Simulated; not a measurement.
Start of a relaxation of a bare Cu wire along [100], 13 atoms a period:

```
CELL_PARAMETERS angstrom
     18.50000     0.00000     0.00000
      0.00000    18.50000     0.00000
      0.00000     0.00000     3.63000
ATOMIC_POSITIONS crystal
  Cu 0.30378 0.50000 0.00000
  Cu 0.40189 0.40189 0.00000
  Cu 0.40189 0.50000 0.50000
  Cu 0.40189 0.59811 0.00000
  Cu 0.50000 0.30378 0.00000
  Cu 0.50000 0.40189 0.50000
  Cu 0.50000 0.50000 0.00000
  Cu 0.50000 0.59811 0.50000
  Cu 0.50000 0.69622 0.00000
  Cu 0.59811 0.40189 0.00000
  Cu 0.59811 0.50000 0.50000
  Cu 0.59811 0.59811 0.00000
  Cu 0.69622 0.50000 0.00000
```

Computed with PBE (plane waves to 420 eV, PAW). Mesh 1×1×18. No spin polarisation. Periodic along z alone, with about 11 Å of vacuum beside it. An idealised model, cut from the bulk lattice. Fermi–Dirac width 0.05 eV. Atoms and the period are free.

Problem. What does it relax into, and how much energy is released?

Solution. The free energy falls by 1.920 eV a period.

```
CELL_PARAMETERS angstrom
     18.50000     0.00000     0.00000
      0.00000    18.50000     0.00000
      0.00000     0.00000     2.56446
ATOMIC_POSITIONS crystal
  Cu 0.27934 0.50000 0.00000
  Cu 0.38482 0.38482 0.00000
  Cu 0.38777 0.50000 0.50000
  Cu 0.38482 0.61518 0.00000
  Cu 0.50000 0.27934 0.00000
  Cu 0.50000 0.38777 0.50000
  Cu 0.50000 0.50000 0.00000
  Cu 0.50000 0.61223 0.50000
  Cu 0.50000 0.72066 0.00000
  Cu 0.61518 0.38482 0.00000
  Cu 0.61223 0.50000 0.50000
  Cu 0.61518 0.61518 0.00000
  Cu 0.72066 0.50000 0.00000
```
